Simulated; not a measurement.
Band offsets of ZnO less GaN at a (10-10) junction, both in the wurtzite type on the lattice of GaN, plain interfaces, from a 4/6 superlattice relaxed at PBE. Every level ran on that geometry; hybrids on coarser meshes.

Levels used, each named beside its values: PBE (plane waves to 420 eV, PAW); r2SCAN (plane waves to 500 eV, PAW); HSE06 (plane waves to 420 eV, PAW); HSE06 with spin-orbit coupling (plane waves to 420 eV, PAW). Geometries and values that name no level are of the first. Values not marked SOC have no spin–orbit coupling; PBE gaps are too small against experiment. Its k-point mesh 7×5×1, Fermi–Dirac width 0.01 eV. HSE06 ran on meshes of its own (6×4×4, 5×3×1, 5×3×3); its edges and gaps are taken over the mesh and over extra points off it, mostly where PBE has its edges.

| level | valence offset (eV) | conduction offset (eV) | alignment |
|---|---|---|---|
| PBE | -0.36 | -1.34 | type II |
| r2SCAN | -0.46 | -1.41 | type II |
| HSE06 edges, PBE line-up | ___ | ___ | ___ |
| HSE06 | ___ | ___ | – |
| HSE06+SOC | ___ | ___ | ___ |

Complete the blanks.


- HSE06 edges, PBE line-up, valence offset (eV): -0.81
- HSE06 edges, PBE line-up, conduction offset (eV): -1.33
- HSE06 edges, PBE line-up, alignment: type II
- HSE06, valence offset (eV): -0.89
- HSE06, conduction offset (eV): -1.40
- HSE06+SOC, valence offset (eV): -0.89
- HSE06+SOC, conduction offset (eV): -1.40
- HSE06+SOC, alignment: type II

Against the last row, PBE's valence offset differs by +0.53 eV and its conduction offset by +0.06 eV (PBE less that row).
